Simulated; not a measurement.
A thermal frame of free sheet of monolayer 1T PtS2, cell Pt16S32, with vacuum along z. All values below come from PBE (plane waves, PAW).

```json
{
 "plane_wave_cutoff": "420 eV",
 "k-points": "Γ only",
 "spin": "not polarised; no spin-orbit coupling"
}
```

A check of the k-sampling: on the last frame of the same run a denser mesh moved the PBE forces by 0.032 eV/Å rms and the free energy by -13 meV/atom.

```xyz
48
Lattice="14.3014 0.0000 0.0000 -7.1507 12.3854 0.0000 0.0000 0.0000 15.4561" Properties=species:S:1:pos:R:3:forces:R:3 pbc="T T T"
S     0.2870    2.1822    8.8412  -0.530   0.202   0.558
S     2.0160    1.0764    6.5725   0.136   0.114  -0.839
Pt    0.1363    0.1093    7.6992   0.727   0.970   0.976
S    -1.6015    5.3667    8.8302  -1.087  -0.966   1.211
S     0.1233    4.3116    6.5249   0.925  -0.328  -0.631
Pt   -1.5725    3.1768    7.6954  -0.435   0.699   0.701
S    -3.3931    8.3862    8.9089   0.513   0.273   0.657
S    -1.5684    7.4503    6.5179  -0.134  -1.266  -0.868
Pt   -3.4497    6.3876    7.6728   1.324  -0.679  -0.352
S    -5.2258   11.6217    9.0581   0.146  -0.790   0.095
S    -3.4427   10.4796    6.6005   0.024   0.744  -0.362
Pt   -5.1791    9.4571    7.8485  -0.405   0.185  -0.149
S     3.7291    2.2358    9.1608   0.102  -0.355  -1.315
S     5.4562    1.1321    6.3843   0.084   0.068   1.008
Pt    3.7729    0.1922    7.8537  -0.291  -1.331   0.033
S     1.9390    5.0736    8.9739   0.371   1.570   0.237
S     3.8858    4.1990    6.4830  -0.394   0.649   0.270
Pt    2.0581    3.2125    7.6366  -1.161  -0.638   0.319
S     0.0593    8.3489    8.9691   0.896   0.762   0.107
S     2.0340    7.3523    6.5992  -0.203  -0.419  -0.174
Pt    0.1833    6.3128    7.8118   0.592   0.161  -1.450
S    -1.4420   11.4059    8.9882  -1.734   0.294   0.465
S     0.1210   10.4526    6.4235   0.736   0.501  -0.239
Pt   -1.5603    9.4465    7.6253  -1.506  -0.085   1.723
S     7.3899    2.1646    8.9655  -0.615  -0.148   0.138
S     9.0341    1.0989    6.4285   0.372   0.177   0.279
Pt    7.2080    0.1530    7.7136   2.379  -0.412  -1.166
S     5.4239    5.0417    9.1658   0.923   1.084  -0.662
S     7.3933    4.3039    6.6177  -0.919  -0.473  -0.680
Pt    5.5057    3.1103    7.7885   1.103   1.359   0.003
S     3.7612    8.4074    9.0880  -0.346   0.037  -0.623
S     5.4673    7.2815    6.6362   1.368   0.855   0.095
Pt    3.7999    6.3109    7.8392  -0.956  -1.081   0.563
S     1.8638   11.4756    8.9381   0.140   0.118  -0.114
S     3.7503   10.3211    6.5866   0.273   0.884  -0.667
Pt    1.8999    9.4443    7.6839   0.353  -0.781   1.628
S    10.9276    2.0678    8.9544  -0.112   0.741  -0.352
S    12.7028    1.1464    6.4481  -0.475  -0.423   0.162
Pt   10.8865    0.0471    7.7329  -0.883   0.819  -0.832
S     9.1890    5.2118    8.9232   0.032   0.543   0.398
S    10.9920    4.2812    6.5207  -0.803  -0.338  -0.453
Pt    9.1044    3.1894    7.7135   1.308  -0.275   0.093
S     7.3021    8.3265    9.1157   0.389   0.692  -0.395
S     9.0504    7.4695    6.4745  -0.046  -0.244   0.764
Pt    7.4253    6.3378    7.8196  -1.961  -0.651   0.134
S     5.4434   11.6440    9.0856   0.876  -1.216  -0.650
S     7.3636   10.4566    6.6238  -0.461  -0.594  -0.539
Pt    5.5751    9.4562    7.8088  -0.634  -1.007   0.894
```

**Question.** At which temperature was this frame sampled?
A. 180 K
B. 530 K
C. 110 K
D. 310 K

**Answer.** B, 530 K. The rms force component is 0.76 eV/Å.
